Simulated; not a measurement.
Band offset of InP/AlAs (11-20) on InP by the potential line-up, from a (11-20) superlattice of 7 layers of InP and 7 of AlAs (both in the wurtzite type), in-plane lattice that of InP; the cell holds In14P14Al14As14 (InP and AlAs held in this type, which need not be the stable form). Offsets are the edge of AlAs less that of InP.

Methods: PBE (plane waves to 420 eV, PAW); HSE06 (plane waves to 420 eV, PAW); HSE06 with spin-orbit coupling (plane waves to 420 eV, PAW). Geometries and values that name no level are of the first. Values not marked SOC have no spin–orbit coupling; PBE gaps are too small against experiment. Its k-point mesh 4×4×1, Fermi–Dirac width 0.01 eV. HSE06 ran on meshes of its own (3×3×1, 3×3×5, 3×3×4); its edges and gaps are taken over the mesh and over extra points off it, mostly where PBE has its edges.

```
quantity (eV)                                          InP   AlAs
---------------------------------------------------  -----  -----
valence edge over the bulk's mean potential (HSE06)  2.852  0.650
conduction edge over the same (HSE06)                4.104  2.420
```

In the superlattice the mean electrostatic potential energy in AlAs lies +2.318 eV against that in InP (PBE).

Question: Work out the offsets.

Answer: Valence: 0.650 − (2.852) + (+2.318) = +0.116 eV. Conduction: 2.420 − (4.104) + (+2.318) = +0.634 eV.
